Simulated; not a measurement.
Starting geometry of a relaxation of a model of amorphous Si₂₄O₄₈C, as a machine-learned potential (CHGNet) left it. It is a model cell: composition and starting density were chosen by hand, and all elements were melted together.

```xyz
73
Lattice="10.3149 0.0000 0.0000 0.0000 10.3149 0.0000 0.0000 0.0000 10.3149" Properties=species:S:1:pos:R:3 pbc="T T T"
Si     7.8926     3.4290     8.0024
Si     3.2166     0.4874     5.8215
Si     0.7717     8.7335     2.7814
Si     1.7788     6.9628     7.5088
Si     2.0534     9.8327     8.3249
Si     2.6115     7.8394     4.8527
Si     7.1090     9.0881     9.0690
Si     5.1037     6.2613     4.5720
Si     1.5718     2.9419     4.7781
Si     8.2186     1.4095    10.1492
Si     6.2027    10.1892     6.4855
Si     0.5052     6.7536     0.8859
Si     4.8604     4.6438     1.9343
Si     5.1517     7.0284    10.1507
Si     8.7088     2.4947     4.9898
Si     2.3747     4.0736     7.5685
Si     0.2658     2.9928     9.4888
Si     9.7716     8.7193     7.4253
Si     7.5905     3.3142     2.1590
Si     1.8228     4.1438     1.7712
Si     5.1781     5.1218     7.6221
Si     9.0018     9.8136     4.5233
Si     8.2526     5.4580     0.1189
Si     2.6094     8.7810     0.5020
O      4.8266     5.0747     3.5140
O      3.4241     4.0866     1.4031
O      2.6318     9.3960     5.2731
O      4.0720     7.4699     4.2313
O      6.6861     4.5404     7.9495
O      9.8108     1.5706     9.7704
O      0.4306     9.8441     8.0902
O      7.9808     3.2803     3.7540
O      9.5175     9.1418     5.8785
O      8.3618     8.5631     8.1832
O      8.2856     0.9266     4.7588
O      7.3687     2.2222     8.9850
O      2.5709     1.6593     4.8997
O      7.8138     8.7728     3.9122
O      8.1856     2.9919     6.4561
O      8.4036     4.5833     1.5271
O      1.6825     3.5302     3.2693
O      5.1944     5.7397     6.1002
O      2.1048     9.2627     1.9858
O      9.7523     6.0938    10.1995
O      1.9817     5.5244     8.2341
O      5.3377     5.9006     1.0044
O      2.7572     0.6314     7.3811
O      6.5562     7.8408     9.9562
O      9.3166     3.9107     8.7701
O      4.0198     3.9539     7.7093
O      1.6015     7.5773     0.0042
O      4.1020     8.1463     0.3845
O      5.9399     9.6293     8.0389
O      2.3841     6.7472     6.0168
O      1.9728     3.9700     5.9839
O     10.1841     9.9373     3.4236
O      5.9837     3.4661     1.8910
O      7.6594    10.2056    10.1162
O      2.4448    10.1063     9.8772
O      2.5832     8.3040     8.0092
O      0.1769     7.2659     7.4510
O      1.3057     5.6838     1.8172
O      1.4897     2.9705     8.4079
O      6.6087     6.9612     4.1910
O      4.8373     0.4485     5.7876
O      0.0060     2.5412     4.9733
O      4.8274     6.3003     8.7143
O      8.0100     1.9478     1.3668
O      0.8989     3.4295     0.6188
O      1.3148     7.6890     3.8991
O     10.0779     7.8616     1.8377
O      6.3574     8.6009     5.6957
C      6.9151     8.1523     4.6280
```

These are PBE, scalar-relativistic without spin-orbit coupling (plane waves to 420 eV, PAW) values and carry that method's errors. Sampling: the zone centre alone; Fermi-Dirac width 0.02 eV; no spin polarisation. The cell may change its volume, not its shape.

Neighbours within Si-Si 2.60 Å, Si-O 1.90 Å, Si-C 2.19 Å, O-O 1.58 Å, O-C 1.70 Å, C-C 1.78 Å count as bonded. Two cations that share two anions don't count as bonded, nor two that share one unless they lie closer than Si-Si 2.38 Å, Si-C 2.00 Å, C-C 1.63 Å.

What does the relaxation do?

The energy falls by 15 meV/atom in 26 steps, and the largest force component goes from 2.68 to 0.008 eV/Å. The calculation finished and met its thresholds. The volume changes by +2.0 %, to 1119.2 Å³ (the energy change holds a step of up to some meV/atom where a fresh plane-wave basis is taken at the new cell). Stress components of up to 1.5 GPa stay. Mean coordination at one set of cut-offs (metal atoms count anions alone where O, N, F or Cl are present): Si 3.88 to 3.83, O 2.00 to 1.98, C 3.00 to 3.00. A later run seeded with moments lost them.

How do the atoms move (Å, apart from the cell's own change and a common shift)?


```json
[
 {"atom": "Si11", "dx": "-0.06", "dy": "0.59", "dz": "0.40"},
 {"atom": "O65", "dx": "-0.19", "dy": "0.30", "dz": "0.44"},
 {"atom": "O47", "dx": "-0.53", "dy": "-0.11", "dz": "-0.16"},
 {"atom": "O31", "dx": "-0.25", "dy": "-0.24", "dz": "0.24"},
 {"atom": "O27", "dx": "0.31", "dy": "-0.05", "dz": "-0.07"},
 {"atom": "O34", "dx": "-0.21", "dy": "-0.18", "dz": "-0.07"},
 {"atom": "Si5", "dx": "-0.25", "dy": "-0.12", "dz": "-0.03"},
 {"atom": "O58", "dx": "0.23", "dy": "-0.03", "dz": "-0.09"},
 {"atom": "O53", "dx": "-0.05", "dy": "0.13", "dz": "0.18"},
 {"atom": "O61", "dx": "-0.13", "dy": "-0.09", "dz": "-0.17"},
 {"atom": "O25", "dx": "0.17", "dy": "-0.11", "dz": "0.11"},
 {"atom": "O60", "dx": "-0.19", "dy": "-0.06", "dz": "-0.11"},
 {"atom": "Si18", "dx": "-0.18", "dy": "-0.13", "dz": "0.02"},
 {"atom": "Si4", "dx": "-0.13", "dy": "-0.05", "dz": "-0.17"},
 {"atom": "O72", "dx": "0.00", "dy": "0.08", "dz": "-0.19"},
 {"atom": "O48", "dx": "-0.05", "dy": "0.12", "dz": "0.15"},
 {"atom": "O44", "dx": "-0.13", "dy": "0.10", "dz": "0.11"},
 {"atom": "O28", "dx": "0.04", "dy": "-0.17", "dz": "-0.08"},
 {"atom": "O67", "dx": "0.13", "dy": "-0.06", "dz": "0.10"},
 {"atom": "O38", "dx": "0.15", "dy": "-0.10", "dz": "0.00"},
 {"atom": "O70", "dx": "0.13", "dy": "0.08", "dz": "-0.07"},
 {"atom": "O46", "dx": "0.00", "dy": "0.08", "dz": "0.15"},
 {"atom": "O69", "dx": "0.10", "dy": "0.10", "dz": "-0.06"},
 {"atom": "O45", "dx": "-0.07", "dy": "-0.01", "dz": "-0.14"},
 {"atom": "O59", "dx": "-0.02", "dy": "-0.08", "dz": "-0.13"},
 {"atom": "O26", "dx": "0.03", "dy": "0.10", "dz": "0.10"},
 {"atom": "Si6", "dx": "0.12", "dy": "-0.02", "dz": "-0.07"},
 {"atom": "O30", "dx": "0.11", "dy": "0.07", "dz": "0.04"},
 {"atom": "O29", "dx": "0.03", "dy": "-0.09", "dz": "-0.09"},
 {"atom": "O37", "dx": "-0.07", "dy": "-0.08", "dz": "-0.08"},
 {"atom": "O43", "dx": "-0.03", "dy": "0.08", "dz": "-0.10"},
 {"atom": "Si8", "dx": "0.11", "dy": "-0.04", "dz": "0.03"},
 {"atom": "O36", "dx": "0.12", "dy": "0.01", "dz": "0.01"},
 {"atom": "O33", "dx": "-0.03", "dy": "0.09", "dz": "0.08"},
 {"atom": "Si2", "dx": "-0.11", "dy": "0.00", "dz": "0.04"},
 {"atom": "O55", "dx": "0.06", "dy": "-0.09", "dz": "-0.04"},
 {"atom": "O49", "dx": "0.09", "dy": "0.00", "dz": "-0.07"},
 {"atom": "O54", "dx": "-0.04", "dy": "-0.02", "dz": "-0.11"},
 {"atom": "Si10", "dx": "0.11", "dy": "0.00", "dz": "-0.01"},
 {"atom": "O56", "dx": "0.07", "dy": "0.01", "dz": "0.09"},
 {"atom": "O52", "dx": "-0.08", "dy": "-0.07", "dz": "-0.02"},
 {"atom": "O42", "dx": "0.05", "dy": "0.07", "dz": "0.06"},
 {"atom": "Si13", "dx": "0.06", "dy": "0.02", "dz": "0.08"},
 {"atom": "Si17", "dx": "0.07", "dy": "0.06", "dz": "-0.03"},
 {"atom": "O39", "dx": "0.09", "dy": "0.01", "dz": "-0.03"},
 {"atom": "O40", "dx": "0.06", "dy": "-0.08", "dz": "-0.02"},
 {"atom": "O63", "dx": "0.09", "dy": "0.02", "dz": "0.00"},
 {"atom": "O64", "dx": "0.07", "dy": "-0.05", "dz": "-0.03"},
 {"atom": "Si14", "dx": "0.04", "dy": "0.00", "dz": "0.08"},
 {"atom": "Si1", "dx": "0.08", "dy": "-0.02", "dz": "-0.04"},
 {"atom": "Si23", "dx": "-0.07", "dy": "-0.04", "dz": "0.01"},
 {"atom": "O71", "dx": "0.03", "dy": "0.06", "dz": "0.05"},
 {"atom": "Si3", "dx": "0.05", "dy": "0.07", "dz": "0.00"},
 {"atom": "Si24", "dx": "-0.05", "dy": "-0.03", "dz": "-0.06"},
 {"atom": "Si21", "dx": "0.07", "dy": "0.00", "dz": "0.03"},
 {"atom": "Si12", "dx": "-0.05", "dy": "0.03", "dz": "0.05"},
 {"atom": "O57", "dx": "0.04", "dy": "0.01", "dz": "-0.06"},
 {"atom": "O50", "dx": "0.01", "dy": "0.07", "dz": "-0.01"},
 {"atom": "O51", "dx": "-0.07", "dy": "-0.01", "dz": "0.00"},
 {"atom": "Si9", "dx": "-0.01", "dy": "-0.05", "dz": "-0.05"},
 {"atom": "Si20", "dx": "0.02", "dy": "0.06", "dz": "0.01"},
 {"atom": "Si16", "dx": "0.03", "dy": "0.00", "dz": "-0.06"},
 {"atom": "O66", "dx": "-0.01", "dy": "0.01", "dz": "-0.06"},
 {"atom": "C73", "dx": "0.05", "dy": "-0.01", "dz": "-0.03"},
 {"atom": "Si19", "dx": "0.02", "dy": "-0.05", "dz": "-0.03"},
 {"atom": "O32", "dx": "-0.02", "dy": "-0.05", "dz": "-0.03"},
 {"atom": "O68", "dx": "0.01", "dy": "-0.05", "dz": "-0.03"},
 {"atom": "O35", "dx": "0.01", "dy": "-0.01", "dz": "-0.05"},
 {"atom": "O62", "dx": "-0.03", "dy": "0.03", "dz": "0.03"},
 {"atom": "Si7", "dx": "-0.03", "dy": "0.01", "dz": "0.04"},
 {"atom": "Si15", "dx": "0.00", "dy": "-0.03", "dz": "-0.04"},
 {"atom": "Si22", "dx": "0.01", "dy": "-0.01", "dz": "0.03"},
 {"atom": "O41", "dx": "-0.01", "dy": "0.00", "dz": "-0.03"}
]
```
